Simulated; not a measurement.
Starting structure for a constructed model of the (111) surface of fcc Pt, a pseudomorphic layer of Re in the other hollow (bottom of the slab: a bare face, its two planes held).

```xyz
7
Lattice="2.8072 0.0000 0.0000 -1.4036 2.4311 0.0000 0.0000 0.0000 30.0000" Properties=species:S:1:pos:R:3 pbc="T T T"
Pt     0.0000     1.6207     8.0135
Pt     1.4036     0.8104    10.3056
Pt     0.0000     0.0000    12.5976
Pt     0.0000     1.6207    14.8897
Pt     1.4036     0.8104    17.1818
Pt     0.0000     0.0000    19.4739
Re     1.4036     0.8104    21.9865
```

These are PBE (plane waves to 420 eV, PAW) values and carry that method's errors.

Slab: 7 atoms, 14.0 Å thick at the start; k 15x15x1, smearing 0.1 eV, dipole-corrected; 2 atoms held, the rest relaxed; held to the start's symmetry, so lower structures may exist; no spin, no spin-orbit, no U. Held atoms (counted from 1): 1, 2.

Q: Which atoms move most when this structure relaxes, how far, and what energy is gained?

A: the energy falls by 0.46 eV. In PBE it lies 0.09 eV a 1x1 cell over the lowest computed structure of the same composition (a pseudomorphic layer of Re in the host's stacking). Moves over a fifth of the largest (Å, atoms counted from 1):

```csv
atom,Δx,Δy,Δz
Re7,0.00,0.00,-0.30
Pt6,0.00,0.00,0.08
```

Path of the relaxation:

| step | E − E_final (eV) | largest force component (eV/Å) |
|---|---|---|
| 1 | 0.465 | 2.067 |
| 2 | 0.019 | 0.370 |
| 3 | 0.013 | 0.412 |
| 4 | 0.000 | 0.028 |
| 5 | 0.000 | 0.002 |
